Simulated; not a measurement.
# A computed series for FeS2: pressure series

Consider FeS2 (space group Pnnm, No. 58; a = 4.4309 Å, b = 5.4005 Å, c = 3.3793 Å; non-magnetic).

Cell and atoms are relaxed at each pressure.

The values are results of r2SCAN, no SOC, not measurements.

| change | band gap | width of the top valence band | volume per atom |
|---|---|---|---|
| base | 1.35 eV | 0.90 eV | 13.48 Å³ |
| pressure −2 GPa | 1.33 eV | 0.87 eV | 13.66 Å³ |
| pressure −1 GPa | 1.34 eV | 0.88 eV | 13.57 Å³ |
| pressure 0.3 GPa | 1.36 eV | 0.91 eV | 13.45 Å³ |
| pressure 0.7 GPa | 1.36 eV | 0.91 eV | 13.42 Å³ |
| pressure 1.5 GPa | 1.37 eV | 0.93 eV | 13.35 Å³ |
| pressure 3 GPa | ? | ? | ? |
| pressure 5 GPa | 1.40 eV | 0.98 eV | 13.08 Å³ |
| pressure 7.5 GPa | 1.41 eV | 1.02 eV | 12.90 Å³ |
| pressure 10 GPa | 1.42 eV | 1.06 eV | 12.74 Å³ |

Question: What belongs in the blanks?

Answer: 
- pressure 3 GPa, band gap: 1.38 eV
- pressure 3 GPa, width of the top valence band: 0.95 eV
- pressure 3 GPa, volume per atom: 13.23 Å³

Load acts through the strain it causes; cell and atoms are relaxed under it. No phonon test of stability was made. Competing high-pressure phases were not computed. Starting moments died away, wholly or in part, for the base; another magnetic solution may exist. All final runs are without spin polarisation.
